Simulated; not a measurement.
Worked example: self-consistent single point of Zr3Sn (Pm-3n, 8 atoms in the cell) in the unnamed code.

Method of the run: PBEsol, PAW files made with PBE (plane waves; the unnamed code).

```
CELL_PARAMETERS angstrom
      5.57671     0.00000     0.00000
      0.00000     5.57671     0.00000
      0.00000     0.00000     5.57671
ATOMIC_POSITIONS crystal
  Zr 0.50000 0.25000 0.00000
  Zr 0.50000 0.75000 0.00000
  Zr 0.25000 0.00000 0.50000
  Zr 0.75000 0.00000 0.50000
  Zr 0.00000 0.50000 0.25000
  Zr 0.00000 0.50000 0.75000
  Sn 0.50000 0.50000 0.50000
  Sn 0.00000 0.00000 0.00000
```

Reference input (self-consistent single point, DFT, LDA (PW92), plane waves, PAW files made with PBE): kpoints.mp_grid.grid = 5 5 5; hamiltonian.xc = lda; hamiltonian.pseudopotentials = {kind: paw} (the program's default PAW files); scf.occupations.method = fermi_dirac; scf.occupations.width = 0.0073 Ry. This run's input differs from it in these lines:

Unnamed-code input:
```diff
@@ -18,3 +18,3 @@
 hamiltonian:
-  xc: lda
+  xc: pbesol
   pseudopotentials: { paw: { folder: ./paw }, kind: paw }
```

Log, with long lists cut:

```
SCF iter   1: F=—  HF=-36678.590836 eV  |F-HF|=—  |Δ(HF+E_count)|=         —  Δρ=4.85e-2  dr2=9.58e0  ethr=3.10e-3  ⟨swp⟩=6.7  Hψ=2470  notcnv=0
all-band conjugate gradients solve this SCF's bands
preconditioner: auto → Kerker (q_TF=auto, 2.489 Å⁻¹)
SCF iter   2: F=—  HF=-36676.277705 eV  |F-HF|=—  |Δ(HF+E_count)|=    2.31e0  Δρ=2.67e-2  dr2=3.07e0  ethr=3.10e-3  ⟨swp⟩=3.3  Hψ=1100  notcnv=0  defer=1
   [... lines left out ...]
SCF iter   4: F=—  HF=-36675.199190 eV  |F-HF|=—  |Δ(HF+E_count)|=   7.02e-2  Δρ=1.09e-3  dr2=1.76e-3  ethr=1.82e-4  ⟨swp⟩=3.0  Hψ=957  notcnv=0  defer=1
SCF iter   5: F=—  HF=-36675.198758 eV  |F-HF|=—  |Δ(HF+E_count)|=   4.32e-4  Δρ=1.72e-4  dr2=4.78e-5  ethr=1.76e-6  ⟨swp⟩=2.1  Hψ=936  notcnv=0  defer=1
SCF iter   6: F=—  HF=-36675.198713 eV  |F-HF|=—  |Δ(HF+E_count)|=   4.54e-5  Δρ=3.56e-5  dr2=2.36e-6  ethr=4.78e-8  ⟨swp⟩=2.0  Hψ=1095  notcnv=0  defer=1
SCF iter   7: F=-36675.198712 eV  HF=-36675.198712 eV  |F-HF|=6.74e-8  |Δ(HF+E_count)|=   5.37e-7  Δρ=7.66e-6  dr2=9.68e-8  ethr=1.00e-10  ⟨swp⟩=9.2  Hψ=3127  notcnv=0
SCF 1 converged in 7 iterations: F = -36675.198712 eV  dr2 = 9.68e-8
Free energy (F): -36675.198712 eV
Internal energy: -36674.869407 eV  (E = F + TS)
E sigma→0 (E₀):  -36675.034059 eV
Entropy (-TS):   -0.329305 eV (-41.163 meV/atom)
Fermi energy:    14.667958 eV
--- Forces (eV/Å), atoms counted from 1 ---
  atom   1  Zr    -0.00000000     0.00000000     0.00000000
   [... zero for the other atoms too ...]
--- Stress (GPa, compression-positive) ---
       -0.451605       0.000000       0.000000
        0.000000      -0.451605       0.000000
        0.000000       0.000000      -0.451605
  P = ⅓ Tr σ = -0.4516 GPa (-4.516 kbar)
  The stress holds the Pulay correction. Without it, at fixed plane waves, as pw.x and ABINIT print it: P = -0.4577 GPa
```

The run converged in 7 iterations. Against the reference run the pressure goes from -3.42 to -0.45 GPa.

The starting cell comes from a database of computed structures (which also holds hypothetical and non-ambient phases and stackings), without a prior relaxation at this level. Its lattice was rescaled by a random factor within 2.5 % of one. The unnamed code's pressure includes its estimate of the finite-basis (Pulay) stress.
